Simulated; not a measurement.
Data:

```yaml
crystal:
  lattice:
    - [-2.99907, 3.18477, 5.61145]
    - [2.99907, -2.81337, 5.40932]
    - [2.99907, 2.81337, -5.40932]
  atoms:
    - { symbol: Si, position: [0.75000, 0.75125, 0.00125] }
    - { symbol: Si, position: [0.25000, 0.24875, 0.99875] }
    - { symbol: B, position: [0.37939, 0.88039, 0.25664] }
    - { symbol: B, position: [0.62061, 0.11961, 0.74336] }
    - { symbol: B, position: [0.87939, 0.62275, 0.49900] }
    - { symbol: B, position: [0.12061, 0.37725, 0.50100] }
    - { symbol: Mo, position: [0.00000, 0.00000, 0.00000] }
    - { symbol: Mo, position: [0.50000, 0.50000, 0.00000] }
    - { symbol: Mo, position: [0.80172, 0.97814, 0.50014] }
    - { symbol: Mo, position: [0.19828, 0.02186, 0.49986] }
    - { symbol: Mo, position: [0.97226, 0.47205, 0.16664] }
    - { symbol: Mo, position: [0.02774, 0.52795, 0.83336] }
    - { symbol: Mo, position: [0.47226, 0.30562, 0.50021] }
    - { symbol: Mo, position: [0.52774, 0.69438, 0.49979] }
    - { symbol: Mo, position: [0.30172, 0.80158, 0.82358] }
    - { symbol: Mo, position: [0.69828, 0.19842, 0.17642] }
```

No spin polarisation.

Computed with an electronic-structure code, PBEsol, PAW, cutoff 420 eV, spin-orbit coupling left out. k-mesh 9×9×9 (Γ-centred); smearing 0.05 eV (Fermi–Dirac).

Task: Estimate the pressure (mean of the normal stresses, compression positive).

Result: 1.2 GPa.

Task: Estimate the space group.

Result: C2/c (No. 15).

Task: What band gap does the calculation give?

Result: Zero.

The cells carry an imposed strain or load. No phonon test of stability was made. The final runs are not spin-polarised. The cell was made from Mo5SiB2 (space group I4/mcm, No. 140) by this change: tensor shear ε_yz = +3.37 %.
